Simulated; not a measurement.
CsPbCl3, response to strain

Consider CsPbCl3 in the cubic perovskite structure (space group Pm-3m, No. 221).

```
CsPbCl3
1.0
    5.61876     0.00000     0.00000
    0.00000     5.61876     0.00000
    0.00000     0.00000     5.61876
Cs Pb Cl
1 1 3
Direct
  0.00000   0.00000   0.00000
  0.50000   0.50000   0.50000
  0.00000   0.50000   0.50000
  0.50000   0.50000   0.00000
  0.50000   0.00000   0.50000
```

Cartesian axes are those of the cell as printed.

Strains are applied to the cell and any free atomic positions relax; under biaxial strain the out-of-plane vector relaxes too; under stress the whole cell relaxes.

All numbers come from an electronic-structure code, PBEsol, PAW, cutoff 420 eV, no spin-orbit coupling, earlier PAW set.

```tsv
change	shortest interatomic distance	gap character	space group
base	2.809 Å	–	Pm-3m (No. 221)
biaxial strain −4.69 %, plane normal [001], relaxed out of plane	2.678 Å	direct at A	P4/mmm (No. 123)
biaxial strain −4.77 %, plane normal [110], relaxed out of plane	2.675 Å	direct at T	Cmmm (No. 65)
biaxial strain −0.53 %, plane normal [111], relaxed out of plane	2.806 Å	direct at T	R-3m (No. 166)
uniaxial strain ε_zz = +1.05 %	2.809 Å	direct at A	P4/mmm (No. 123)
uniaxial stress, 3 GPa tension along z	2.783 Å	direct at A	P4/mmm (No. 123)
```

Spin-orbit coupling, missing from the scalar runs, can matter with Pb. Beyond what the load breaks, stability against distortions was not tested. Many cubic perovskites are stable only at high temperature; tilts and polar distortions were not tested. This is not the structure that CsPbCl3 has at room temperature and ambient pressure. k-point labels follow each cell's own Brillouin zone.
